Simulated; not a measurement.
Generalised stacking-fault line: TiC (rock salt), {110} plane, cut in the gap of 1.53 Å between CTi and CTi layers, slip along 1/2<110>

Method: PBE (plane waves to 420 eV, PAW).

One fault in a tilted periodic cell of 10 layers (15.320 Å high, held); atoms relax along the normal alone, which with the held height raises the peaks somewhat. Slip vector 3.064 Å long. k-points: Γ-centred 9×13×3 mesh; occupations: Fermi-Dirac, 0.10 eV; spin polarisation not allowed. No spin-orbit coupling.

(fraction of slip, γ (mJ/m²)): (0.000, 0); (0.083, 308); (0.167, 966); (0.250, 1642); (0.333, 2177); (0.417, 2508); (0.500, 2618); (0.583, 2507); (0.667, 2176); (0.750, 1643); (0.833, 967); (0.917, 307)

```yaml
highest_fault_energy_on_the_line: 2620 mJ/m² at 0.50 of the slip
inner minima (faults that can rest on this line): none on the points computed
steepest rise (ideal shear stress of rigid slip, from neighbouring points): 26 GPa
pressure_of_the_held_cell_at_the_peak: 8.30 GPa
```
